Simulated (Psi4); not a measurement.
Psi4 1.11, B3LYP/def2-svpd: Hf(NH)(F)(NH2) ([NH]=[Hf]([NH2])[F]), 7 atoms. The geometry is a generated start, not checked to be a minimum at this level.

| Property | Result |
|---|---|
| task | gradient |
| method | b3lyp |
| basis | def2-svpd |
| memory | 7 GB |
| scf_type | df (default) |
| guess | auto, which took SAD (default) |
| diis_max_vecs | 10 (default) |
| scf_initial_accelerator | adiis (default) |
| e_convergence | 1e-08 (default) |
| d_convergence | 1e-08 (default) |
| effective core potentials | those of the basis set, past Kr |
| basis functions (reference run) | 122 |
| grid points (reference run) | 1296616 |

```xyz
7

Hf     0.3278    -0.4368     0.5818
N     -0.3970    -1.9699    -0.2885
H     -0.9527    -1.8076    -1.1471
F      1.3197    -0.8777     2.1608
N     -0.0319     1.3430    -0.2527
H      0.3029     2.2545     0.0491
H     -0.5687     1.4945    -1.1036
```
Charge 0, spin multiplicity 1.

Yardstick: the run with dft_radial_points = 200, dft_spherical_points = 974, dft_pruning_scheme = none (default), which is not proven converged either. One run each, on a shared machine, so no times are given.

Settings tried, all else as in the reference:
- dft_radial_points = 150, dft_spherical_points = 770
- dft_radial_points = 75 (default), dft_spherical_points = 302 (default), dft_pruning_scheme = treutler
- dft_radial_points = 75 (default), dft_spherical_points = 434
- dft_radial_points = 99, dft_spherical_points = 590, dft_pruning_scheme = treutler
- dft_radial_points = 75 (default), dft_spherical_points = 302 (default), dft_pruning_scheme = robust
- dft_radial_points = 99, dft_spherical_points = 590
- dft_radial_points = 35, dft_spherical_points = 110
- dft_radial_points = 50, dft_spherical_points = 194
- dft_radial_points = 75 (default), dft_spherical_points = 302 (default)
- dft_radial_points = 25, dft_spherical_points = 50

Problem. Sort the settings: which keep to the reference within 1.0 meV/atom in energy, 10 meV/Å in forces (largest component), and which don't?

Solution. Within it: dft_radial_points = 150, dft_spherical_points = 770; dft_radial_points = 99, dft_spherical_points = 590, dft_pruning_scheme = treutler; dft_radial_points = 99, dft_spherical_points = 590. At the edge (between 0.75 and 1.33 times the tolerance): dft_radial_points = 75 (default), dft_spherical_points = 434. Outside: dft_radial_points = 75 (default), dft_spherical_points = 302 (default), dft_pruning_scheme = treutler; dft_radial_points = 75 (default), dft_spherical_points = 302 (default); dft_radial_points = 75 (default), dft_spherical_points = 302 (default), dft_pruning_scheme = robust; dft_radial_points = 50, dft_spherical_points = 194; dft_radial_points = 35, dft_spherical_points = 110; dft_radial_points = 25, dft_spherical_points = 50.

```tsv
setting	grid points	energy against the reference	difference in forces (largest component)
the reference	1296616	—	—
dft_radial_points = 150, dft_spherical_points = 770	772832	−0.0011 meV/atom	3.3 meV/Å
dft_radial_points = 99, dft_spherical_points = 590, dft_pruning_scheme = treutler	234191	+0.057 meV/atom	5.1 meV/Å
dft_radial_points = 99, dft_spherical_points = 590	392459	+0.040 meV/atom	5.1 meV/Å
dft_radial_points = 75 (default), dft_spherical_points = 434	219644	−0.034 meV/atom	10.0 meV/Å
dft_radial_points = 75 (default), dft_spherical_points = 302 (default), dft_pruning_scheme = treutler	95021	+0.15 meV/atom	15 meV/Å
dft_radial_points = 75 (default), dft_spherical_points = 302 (default)	152851	+0.13 meV/atom	15 meV/Å
dft_radial_points = 75 (default), dft_spherical_points = 302 (default), dft_pruning_scheme = robust	112445	+0.13 meV/atom	15 meV/Å
dft_radial_points = 50, dft_spherical_points = 194	66363	+0.47 meV/atom	36 meV/Å
dft_radial_points = 35, dft_spherical_points = 110	26409	−1.2 meV/atom	50 meV/Å
dft_radial_points = 25, dft_spherical_points = 50	8595	−34 meV/atom	970 meV/Å
```

Total energies are compared; such shifts often cancel in part in energy differences. The gradients leave out the derivatives of the grid weights. No test of the SCF solution's stability was run. Also tried and not ranked: dft_radial_points = 99, dft_spherical_points = 590, dft_pruning_scheme = robust (same energy as a listed run). The tolerance is a choice made for this comparison.
